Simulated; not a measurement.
Consider a (111) superlattice of 1 double layers of Si and 2 of Ge (both in the zinc blende type), in-plane lattice that of Si; the cell holds Si2Ge4.

Level of theory: PBE (plane waves to 420 eV, PAW). Scalar-relativistic, without spin–orbit coupling; PBE gaps are too small against experiment. Its k-point mesh 9×9×3, Fermi–Dirac width 0.01 eV.

Question: Predict its period and gap.

Answer: The period is 9.90 Å, the in-plane lattice vector is 3.868 Å and the strain of bulk Ge held on this lattice, in plane and along the normal is -5.05 %, then +1.95 %. The PBE gap of the superlattice over the mesh and listed points off it comes out as 0.25 eV.
